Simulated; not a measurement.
Surface energy of the (111) surface of rock-salt HfC in its 1x1 cell (cut with top plane Hf, bottom plane C), outermost plane spacing 1.34 Å in the ideal cut, worked from total energies, which count from the potentials' own zero.

These are PBEsol, at the PBE geometry (plane waves to 420 eV, PAW) values and carry that method's errors.

Slab: 10 atoms, C5Hf5, 12.1 Å thick at the start; k 13x13x1, smearing 0.1 eV, dipole-corrected; single point; on the structure that PBE left under its start's symmetry; no spin, no spin-orbit, no U.

| quantity | value |
|---|---|
| slab, C5Hf5 | -79227.0318 eV |
| bulk cell, CHf, on the slab's in-plane mesh | -15846.6912 eV |
| area of one face | 9.368 Å² |

### Question
What surface energy follows, as the mean over the slab's two faces?

### Answer
the slab holds N = 5 bulk cells, so E(slab) − N·E(bulk) = 6.424 eV. Divided by 2A = 18.74 Å² this is 342.9 meV/Å², and with 1 eV/Å² = 16.02 J/m², γ = 5.49 J/m².
